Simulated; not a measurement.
# Ge (diamond structure), cut as sphere centred on an atom, 29 Ge atoms under an ending of 36 H atoms (Ge29H36), 1.10 nm across

Calculation: PBE (plane waves to 420 eV, PAW).

k-points: zone centre alone; occupations: Fermi-Dirac, 0.020 eV; spin polarisation not allowed. Scalar-relativistic, no spin-orbit coupling.

 The relaxation kept the symmetry of its start, so a lower minimum of less symmetry isn't excluded.

Levels round the gap, from the highest filled one. The participation number counts the atoms that a level spreads over, the last column its weight on the outer atoms and the ending.

```csv
level,E (eV),participation number,weight
"filled, level 214",-0.52,40,0.79
"filled, level 215",-0.40,34,1.00
"filled, level 216",-0.22,40,0.87
"filled, level 217",-0.22,40,0.87
"filled, level 218",-0.22,40,0.87
"filled, level 219",0.00,25,0.61
"filled, level 220",0.00,25,0.61
"filled, level 221",0.00,25,0.61
"empty, level 222",3.53,42,0.79
"empty, level 223",3.53,43,0.78
"empty, level 224",3.53,43,0.78
"empty, level 225",3.53,43,0.78
"empty, level 226",3.60,28,0.63
"empty, level 227",3.80,42,0.76
"empty, level 228",3.80,42,0.76
"empty, level 229",4.01,54,0.86
```
